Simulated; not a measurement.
Start from Cd in the hcp (Mg type) structure (space group P6_3/mmc, No. 194; a = 2.962 Å, c = 5.798 Å).

Structures relaxed with r2SCAN, no spin-orbit coupling.

Base:

Simulated powder pattern, Mo Kα, λ = 0.71073 Å (kinematic, ideal powder, no thermal factors, no anomalous dispersion; the 14 strongest lines at most, above 2 %, up to 2θ = 40°):

```
2θ (°)  I/Imax (%)    hkl
------  ----------  -----
14.08           39  (002)
15.93           21  (100)
17.43          100  (101)
21.32           19  (102)
26.62           29  (103)
27.77           17  (110)
28.38          5.3  (004)
31.26           23  (112)
32.17          2.6  (200)
32.71          5.0  (104)
32.97           15  (201)
35.27          3.9  (202)
38.84          8.4  (203)
39.31          8.1  (105)
```

It is then changed as follows: a fraction x = 0.25 of the Cd sites is given to Hg, ordered in a cell of 4 atoms (starting symmetry Pmm2) and fully relaxed.

Starting cell:

```yaml
crystal:
  lattice:
    - [-3.02771, 0.00000, 0.00000]
    - [0.00000, -5.24415, 0.00000]
    - [0.00000, 0.00000, 5.92653]
  atoms:
    - { symbol: Cd, position: [0.00000, 0.66667, 0.75000] }
    - { symbol: Cd, position: [0.50000, 0.16667, 0.75000] }
    - { symbol: Hg, position: [0.50000, 0.83333, 0.25000] }
    - { symbol: Cd, position: [0.00000, 0.33333, 0.25000] }
```

After the change:

Simulated powder pattern, Mo Kα, λ = 0.71073 Å (kinematic, ideal powder, no thermal factors, no anomalous dispersion; the 14 strongest lines at most, above 2 %, up to 2θ = 40°):

```tsv
2θ (°)	I/Imax (%)	hkl
13.82	61	(020)
15.75	27	(101)
17.21	100	(111)
17.50	56	(012)
21.01	25	(121)
26.20	31	(131)
26.39	17	(032)
27.27	9.5	(200)
27.82	17	(103)
30.69	13	(220)
31.19	24	(123)
32.58	18	(212)
38.31	11	(232)
39.78	11	(143)
```

The indices refer to each structure's own conventional cell; one index is shown for lines that coincide. The space group is now Pmm2 (No. 25).

These are small ordered cells, not random alloys; other orderings at the same x differ. No phonon test of stability was made. No dispersion term is included.
